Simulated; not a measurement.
```
CELL_PARAMETERS angstrom
      2.51690     0.00000     0.00000
     -1.25845     2.17970     0.00000
      0.00000     0.00000    20.79025
ATOMIC_POSITIONS crystal
  C  0.00000 0.00000 0.00035
  C  0.00000 0.00000 0.07575
  C  0.66667 0.33333 0.10076
  C  0.66667 0.33333 0.17508
  C  0.33333 0.66667 0.19992
  C  0.33333 0.66667 0.27424
  C  0.00000 0.00000 0.29925
  C  0.00000 0.00000 0.37465
  C  0.33333 0.66667 0.39984
  C  0.33333 0.66667 0.47516
  C  0.00000 0.00000 0.50035
  C  0.00000 0.00000 0.57575
  C  0.33333 0.66667 0.60076
  C  0.33333 0.66667 0.67508
  C  0.66667 0.33333 0.69992
  C  0.66667 0.33333 0.77424
  C  0.00000 0.00000 0.79925
  C  0.00000 0.00000 0.87465
  C  0.66667 0.33333 0.89984
  C  0.66667 0.33333 0.97516
```

Computed with PBE (plane waves to 420 eV, PAW). No spin–orbit coupling; PBE gaps are too small against experiment. Its k-point mesh 9×9×2, Fermi–Dirac width 0.01 eV.

Problem. Which polytype is this, and how does it compare with the cubic form?

Solution. C 10H (hcchhhcchh), stacking ACBABABCAC, hexagonality 60 %, space group P6_3/mmc (a stacking that need not occur in nature); +13.6 meV/atom against 3C, layer spacing over a = 0.8260 (ideal 0.8165).
